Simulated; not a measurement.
# Lattice thermal conductivity of fcc (Cu type) Sr

Method: the linearised phonon Boltzmann equation (three-phonon plus isotope scattering); DFT at the PBEsol level; third-order constants from a 27-atom supercell out to 6.3 Å, harmonic mesh 6×6×6, k mesh 12×12×12, scattering mesh 15×15×15. This is the lattice part alone, without phonon-electron scattering, which would lower it where carriers are present.

| T (K) | κ (W/m/K) | κ, relaxation time | coherences (mean) |
|---|---|---|---|
| 100 | 18 | 11 | 0.025 |
| 150 | 12 | 7.5 | 0.027 |
| 200 | 9.2 | 5.7 | 0.029 |
| 250 | 7.4 | 4.6 | 0.030 |
| 300 | 6.2 | 3.8 | 0.032 |
| 400 | 4.7 | 2.9 | 0.034 |
| 500 | 3.8 | 2.3 | 0.037 |
| 600 | 3.2 | 2.0 | 0.039 |
| 800 | 2.4 | 1.5 | 0.042 |

- mean free path below which half of κ is carried at 300 K: 13 nm
- highest phonon frequency: 3.2 THz
- exponent n of κ ∝ T⁻ⁿ above 300 K: 0.97

Supercell, cutoff and meshes were set by a common rule and not converged for this crystal in particular.

The crystal is held in this phase throughout; melting and phase transitions are not modelled.
